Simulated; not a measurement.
Abridged output:

```
Relaxation: its limit of steps is 50 (relax.max_steps)
Pseudopotential: Sn, paw, valence charge 14
Pseudopotential: O, paw, valence charge 6
Crystal: 4 atoms, lattice volume = 62.971 Å³
Basis set: ecut = 420 eV, 1231 PW (Γ), exchange–correlation on 50×50×64 points (8 copies of the dense FFT grid, shifted against one another)
Bands: 24, of which v1, the nominal top of the filled ones, is band 20 counted from 1 (19 counted from 0)
Symmetry: 16 space group operations
k-points: 252 of 2925
Functional: x = pbesol(κ = 0.804, μ = 0.12345679012345678), c = pbesol(β = 0.046)
SCF iter   1: F=—  HF=-13022.333940 eV  |F-HF|=—  |Δ(HF+E_count)|=         —  Δρ=1.52e-2  dr2=1.18e-1  ethr=1.77e-3  ⟨swp⟩=5.8  Hψ=27134  notcnv=0
SCF iter   2: F=—  HF=-13022.304947 eV  |F-HF|=—  |Δ(HF+E_count)|=   2.90e-2  Δρ=2.65e-3  dr2=2.49e-3  ethr=2.96e-4  ⟨swp⟩=2.0  Hψ=10548  notcnv=0
SCF 1 converged in 7 iterations: F = -13022.304565 eV  dr2 = 3.22e-8
relax step   1: F+E_penalty+E_count = -13022.30456529 eV  Δ(F+E_penalty+E_count) = +0.000e0 eV  max|allowed force component| = 2.891e-1 eV/Å  Δτ_max = 0.0000 Å  P = +3.436 GPa  Ω = 62.971 Å³  fix = [a, b, gamma]  reactions: a +4.420, b +4.420 GPa  (7 SCF iters, dr2 threshold 1.00e-7 eV, accepted)
[... steps on the carried basis left out ...]
relax step   4: F+E_penalty+E_count = -13022.30819786 eV  Δ(F+E_penalty+E_count) = -1.357e-4 eV  max|allowed force component| = 5.246e-4 eV/Å  Δτ_max = 0.0003 Å  P = +2.340 GPa  Ω = 63.065 Å³  energy of the carried Pulay correction = -3.389e-4 eV  fix = [a, b, gamma]  reactions: a +3.509, b +3.509 GPa  (5 SCF iters, dr2 threshold 1.16e-8 eV, accepted)
Crystal: 4 atoms, lattice volume = 63.065 Å³
SCF iter   1: F=—  HF=-13022.308583 eV  |F-HF|=—  |Δ(HF+E_count)|=         —  Δρ=1.32e-5  dr2=1.58e-8  ethr=8.44e-8  ⟨swp⟩=3.3  Hψ=43012  notcnv=0
SCF iter   2: F=—  HF=-13022.308546 eV  |F-HF|=—  |Δ(HF+E_count)|=   3.64e-5  Δρ=6.84e-6  dr2=4.28e-9  ethr=3.95e-11  ⟨swp⟩=3.1  Hψ=12697  notcnv=0
SCF 5 converged in 6 iterations: F = -13022.308546 eV  dr2 = 7.39e-13
SCF converged after 6 iterations
Free energy (F): -13022.308546 eV
Internal energy: -13022.297220 eV  (E = F + TS)
E sigma→0 (E₀):  -13022.302883 eV
Entropy (-TS):   -0.011326 eV (-2.831 meV/atom)
Fermi energy:    11.558768 eV
  E_disp       = -0.961935  (pairwise vdW)
--- Forces (eV/Å), atoms counted from 1 ---
  atom   1  Sn     0.00000000     0.00000000    -0.00047649
  atom   2  Sn     0.00000000     0.00000000     0.00047649
  atom   3  O      0.00000000     0.00000000     0.00000000
  atom   4  O      0.00000000     0.00000000    -0.00000000
--- Stress (GPa, compression-positive) ---
        3.522727       0.000000       0.000000
        0.000000       3.522727       0.000000
        0.000000       0.000000      -0.008829
  P = ⅓ Tr σ = 2.3455 GPa (23.455 kbar)
--- Relaxed structure (4 steps of the walk, 4 accepted, 1 SCFs on fresh bases) ---
  cell:  # Å, volume = 63.0652 Å³
    - [3.7006742222, 0.0, 0.0]
    - [0.0, 3.7006742222, 0.0]
    - [0.0, 0.0, 4.604986728769238]
  atoms:
    - { symbol: Sn, position: [0.49999999999999994, -1.3010669331778527e-35, 0.7435148781403735] }
    - { symbol: Sn, position: [5.61085114932949e-35, 0.49999999999999994, 0.2564851218596262] }
    - { symbol: O, position: [0.49999999999999994, 0.49999999999999994, 0.0] }
    - { symbol: O, position: [-5.61085114932949e-35, 0.0, 0.0] }
```

Task: What was computed, and what are the main results?

Result: SnO, 4 atoms in the cell, with PBEsol-D3(BJ), no spin-orbit coupling. The last SCF converged to F = -13022.308546 eV, or -3255.5771 eV per atom, at a pressure of 2.35 GPa. The total energy compares only with runs of the same code, potentials and settings.

The cells carry an imposed strain or load. Stability against distortions was not tested. All final runs are without spin polarisation. The cell was made from SnO (space group P4/nmm, No. 129; layered, stacked along the Cartesian z axis) by this change: biaxial strain −1.80 %, plane normal [001], relaxed out of plane.

Keys are those of the program.
